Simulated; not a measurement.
A geometry from early in the relaxation of a 2x2 cell of the 1x1 (111) surface of fcc Cu, relaxed from a rattled start.

```
CELL_PARAMETERS angstrom
      5.13360     0.00000     0.00000
     -2.56680     4.44582     0.00000
      0.00000     0.00000    25.50000
ATOMIC_POSITIONS crystal
  Cu 0.16667 0.33333 0.37817
  Cu 0.16667 0.83333 0.37817
  Cu 0.66667 0.33333 0.37817
  Cu 0.66667 0.83333 0.37817
  Cu 0.33333 0.16667 0.45940
  Cu 0.33333 0.66667 0.45940
  Cu 0.83333 0.16667 0.45940
  Cu 0.83333 0.66667 0.45940
  Cu 0.97321 0.98473 0.54036
  Cu 0.99898 0.50175 0.54088
  Cu 0.50977 0.99077 0.54008
  Cu 0.51605 0.50343 0.54161
  Cu 0.15685 0.31957 0.62195
  Cu 0.16261 0.82317 0.62082
  Cu 0.66173 0.32473 0.62181
  Cu 0.66697 0.83288 0.62137
```

Slab: 16 atoms, 6.2 Å thick at the start (thin: gaps and levels are the slab's own); k 6x6x1, smearing 0.1 eV, dipole-corrected; one frame; no symmetry held; no spin, no spin-orbit, no U.

Question: Which of the free atoms feel forces over three tenths of the largest in PBE, and what are they? Held atoms (counted from 1): 1, 2, 3, 4, 5, 6, 7, 8.

Answer: 

```
atom  Fx (eV/Å)     Fy     Fz
----  ---------  -----  -----
Cu9        1.08   0.67  -0.04
Cu12      -0.62  -0.73  -0.14
Cu11      -0.87   0.21   0.03
Cu16      -0.09  -0.26   0.30
Cu10       0.35  -0.13  -0.10
```
